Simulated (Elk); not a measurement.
**Several settings converged on W (Im-3m, 1 atom in the cell)**

```yaml
crystal:
  lattice:
    - [-1.57210, 1.57210, 1.57210]
    - [1.57210, -1.57210, 1.57210]
    - [1.57210, 1.57210, -1.57210]
  atoms:
    - { symbol: W, position: [0.00000, 0.00000, 0.00000] }
```

Base method: Elk with PBE, all-electron FP-LAPW, Elk's shipped species files, APW+lo basis with extra local orbitals.

Base settings: xctype = 20; rgkmax = 8; stype = 3; swidth = 0.00367493 Ha; ngridk = 7 7 7; gmaxvr = 14 1/bohr; nxlo = 2; lorbcnd = true; rmtscf = 0.86; lmaxi = 2.

**Shifted k-point meshes**

In this ladder: vkloff = 0.5 0.5 0.5.

Only quantities that move along the ladder and can be compared are tabulated.

| ngridk | free energy less the last step's (meV/atom) |
|---|---|
| 3 3 3 | 308.91 |
| 5 5 5 | 98.82 |
| 7 7 7 | -28.34 |
| 9 9 9 | 36.22 |
| 11 11 11 | -18.53 |
| 14 14 14 | -4.14 |
| 17 17 17 | -1.08 |
| 21 21 21 | -2.35 |
| 23 23 23 | 0.00 |

Coarsest ngridk that holds the free energy within 5 meV/atom of the last step, with all finer ones: 14 14 14; the step before is off by 19 meV/atom.

**The k-point mesh at a smearing width of 0.3 eV**

In this ladder: swidth = 0.0110248 Ha.

Only quantities that move along the ladder and can be compared are tabulated.

```tsv
ngridk	free energy less the last step's (meV/atom)
5 5 5	-37.09
6 6 6	-51.35
8 8 8	8.36
9 9 9	-13.63
11 11 11	6.28
13 13 13	-2.75
16 16 16	-1.17
24 24 24	-0.01
29 29 29	0.00
```

Coarsest ngridk that holds the free energy within 0.5 meV/atom of the last step, with all finer ones: 24 24 24; the step before is off by 1.2 meV/atom.

**The width of Methfessel-Paxton smearing**

In this ladder: stype = 1; ngridk = 12 12 12.

Narrow widths need finer meshes than wide ones, so the last steps can hold mesh noise.

Only quantities that move along the ladder and can be compared are tabulated; pressure and forces are left out, as mesh noise rules them at narrow widths.

```tsv
swidth	total energy (no entropy term) less the last step's (meV/atom)
0.0367493 Ha	-46.19
0.0183747 Ha	-3.35
0.0110248 Ha	-0.51
0.00734986 Ha	-0.04
0.00367493 Ha	-0.03
0.00183747 Ha	0.00
```

Widest swidth that holds the total energy (no entropy term) within 5 meV/atom of the last step, with all finer ones: 0.0183747 Ha; the step before is off by 46 meV/atom.

On the base run: the starting cell has typed, rounded lattice constants, without a prior relaxation at this level. Its lattice was rescaled by up to half a per cent. Spin polarisation is off. Values depend on the basis (sphere radii, cutoffs, local orbitals), which need not be converged.

Left out of this page: 2 runs of the series outside the window shown, repeating another row's setting, or not comparable.
